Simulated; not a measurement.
Consider CdTe in the rock salt structure (space group Fm-3m, No. 225; a = 6.000 Å; relaxed with 0.1 eV smearing). Axes: x, y, z lie along the cube axes.

Level of theory: PBEsol/PAW, no SOC.

One thing is altered: biaxial strain −1.78 %, plane normal [111], relaxed out of plane (Cartesian); in-plane vectors clamped, the third vector and the atoms free.

**Question.** How does this affect the energy relative to the base?

**Answer.** The energy increases by 4.0 meV/atom.

**Question.** Estimate the effect on the out-of-plane strain.

**Answer.** The out-of-plane strain is +2.05 %.

**Question.** Predict the new in-plane stress.

**Answer.** The mean in-plane stress (compression positive) comes out as +1.3 GPa.

No phonon test of stability was made. The final runs are not spin-polarised. This is not the structure that CdTe has at room temperature and ambient pressure.
